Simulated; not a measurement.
The starting structures come from a database of crystals and need not be the phases stable at ambient conditions.

 Where the default PAW files enter, the runs use the earlier of the program's two default sets.

```xyz
12
Lattice="5.8850 0.0000 0.0000 0.0000 7.4049 0.0000 2.9425 0.0000 5.0966" Properties=species:S:1:pos:R:3 pbc="T T T"
K      0.0000     3.7024     0.0000
Sc     0.0000     0.0000     0.0000
Mo     2.9425     5.5671     1.6988
Mo     5.8850     1.8377     3.3977
O      5.8850     1.2730     1.6768
O      2.9425     6.1318     3.4198
O      7.3754     1.2730     4.2582
O      1.4521     6.1318     0.8384
O      4.3946     1.2730     4.2582
O      4.4329     6.1318     0.8384
O      2.9425     3.8182     1.6988
O      5.8850     3.5867     3.3977
```

Space group of this cell: P-3m1. The cell is taken as given; by r2SCAN its mean pressure is -5.8 GPa.

Transport runs along the normal of the first two printed cell vectors, the (100) plane of the conventional cell.

The gap is the functional's own, uncorrected, and κ follows it; spin-orbit coupling is left out. Mid-gap values are interpolated between the computed energies.

Task: Estimate the band gap and the smallest decay constant κ at mid-gap that the program with r2SCAN returns for this system.

Result: Gap 3.86 eV on a 6×4×6 mesh; κ = 0.447 1/Å, at the zone centre.
